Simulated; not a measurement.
Consider interstitial F in beta Ga2O3, charge state -1. The step: a concerted move, in which F travels most; the atom moves 2.27 Å along (0.10, 0.50, 0.25) of the unit cell; the moving atom starts with neighbours 2 Ga at 1.97; O at 2.31, 2 O at 2.37, 2 O at 2.45, O at 2.49 Å and ends with 2 Ga at 1.97; O at 2.31, 2 O at 2.37, 2 O at 2.45, O at 2.49 Å. A PBE band (plane-wave PAW, the Γ point alone, 120 host sites, 27 SCF runs with any check of the saddle's order, static, no finite-size correction) gives a forward barrier of 0.45 eV. The saddle point's order was not checked, and it lies on a symmetry element of the cell, where a band can be held. The charge state is imposed; whether it is stable for some Fermi level was not computed. Sites that were not tried may lie lower.

Single points at the band's start and saddle point can refine it. Rough cost of one point, in units of the band's mean SCF on the same machine:

```
Level                                             Cost of one point
------------------------------------------------  -----------------
PBE, a 2×2×2 k-point mesh shifted by half a step            about 8
r2SCAN at 500 eV, the Γ point alone                         about 3
```

Task: Which of these move the barrier by more than 0.1 eV, and how far does each move it?

Result: PBE, a 2×2×2 k-point mesh shifted by half a step: +0.03 eV; r2SCAN at 500 eV, the Γ point alone: +0.14 eV. Each functional is compared with PBE at the same k-points.

The program is a first-principles code.
